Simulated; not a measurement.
Rh: response to strain

Consider Rh in the fcc (Cu type) structure (space group Fm-3m, No. 225).

```
Rh
1.0
    0.00000     1.91502     1.91502
    1.91502     0.00000     1.91502
    1.91502     1.91502     0.00000
Rh
1
Cartesian
  0.00000   0.00000   0.00000
```

Cartesian axes are those of the cell as printed.

Strains are applied to the cell and any free atomic positions relax; under biaxial strain the out-of-plane vector relaxes too.

Calculations: PBE (PAW; 420 eV plane waves; scalar-relativistic without spin-orbit coupling).

Notes on the quantities. pressure: mean of the normal stresses, compression positive; energy relative to the base: free energy F.

```tsv
change	pressure	space group	energy relative to the base
base	0.0 GPa	Fm-3m (No. 225)	0 meV/atom
biaxial strain −2.85 %, plane normal [001], relaxed out of plane	9.7 GPa	I4/mmm (No. 139)	+35 meV/atom
biaxial strain −2.06 %, plane normal [001], relaxed out of plane	6.7 GPa	I4/mmm (No. 139)	+18 meV/atom
tensor shear ε_xz = +2.00 %	0.5 GPa	Immm (No. 71)	+13 meV/atom
tensor shear ε_yz = +0.36 %	0.0 GPa	Immm (No. 71)	+0.4 meV/atom
tensor shear ε_xy = +0.86 %	0.1 GPa	Immm (No. 71)	+2.4 meV/atom
```

Without a gap, meshes like the base's 21×21×21 leave anisotropic stresses uncertain by several tenths of a GPa, and small strain energies with them. No phonon test of stability was made. All final runs are without spin polarisation.
